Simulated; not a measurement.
A set of related cells and their band gap.

Cell A: Si (diamond, Fd-3m), 2 atoms in the cell, k-point mesh 10×10×10 on the run's own vectors.
Si is taken in the cubic space group Fd-3m, origin choice 1 (No. 227), the diamond structure, Pearson symbol cF8. Cell: a = 5.470 Å, b = 5.470 Å, c = 5.470 Å, α = 90.00°, β = 90.00°, γ = 90.00°. Si on 8a has 4 Si at 2.368 Å (tetrahedral). (Neighbours: up to the widest gap in distance over summed covalent radii, below 1.35, at either atom.)
(The calculation used a cell of 2 atoms; values per cell refer to that cell.)

Cell B: CuCl (zinc blende, F-43m), 2 atoms in the cell; spin state with PBE: run without spin, k-point mesh 12×12×12 on the run's own vectors.
Space group F-43m (No. 216); a = 5.4214 Å, b = 5.4214 Å, c = 5.4214 Å, α = 90.00°, β = 90.00°, γ = 90.00°

```
atom  site  symmetry       x       y       z
----  ----  --------  ------  ------  ------
Cu      4a      -43m  0.0000  0.0000  0.0000
Cl      4d      -43m  0.7500  0.7500  0.7500
```
(The calculation used a cell of 2 atoms; values per cell refer to that cell.)

Computed with an electronic-structure code (plane waves, PAW), its PAW set soft_1, cutoff 420 eV, 500 eV for r2SCAN. The structures are at rest with PBE; other levels are single points on them. HSE06 runs on coarser k-point meshes, which give the PBE gaps of the finer ones within 0.03 eV. Neutral cells; Fermi-Dirac smearing of at most 0.05 eV in the solids, energies taken to zero width. The lattices are those relaxed with PBE, so at other levels the solids can be strained, which adds to the spread. No Hubbard U is applied. A dispersion term ran beside these levels; it doesn't touch the electrons. Gaps are highest filled to lowest empty Kohn-Sham level on the run's k-point mesh, states of defects and surfaces included; edges off the mesh make the true gap smaller, and under 0.08 eV counts as none; a gap is called direct where the least direct separation is within 0.02 eV of it.

### Question
What does r2SCAN give for the band gap of each cell (eV)?

### Answer
```json
[
 {"system": "A", "r2SCAN": "0.80 (indirect)"},
 {"system": "B", "r2SCAN": "0.89 (direct)"}
]
```

With r2SCAN the value of B exceeds that of A by 0.09 eV.

### Question
How do the other levels compare?

### Answer
| system | PBE | HSE06 |
|---|---|---|
| A | 0.62 (indirect) | 1.17 |
| B | 0.53 (direct) | 2.35 |

With PBE the value of A exceeds that of B by 0.09 eV. With HSE06 the value of B exceeds that of A by 1.18 eV.

The program is an electronic-structure code.
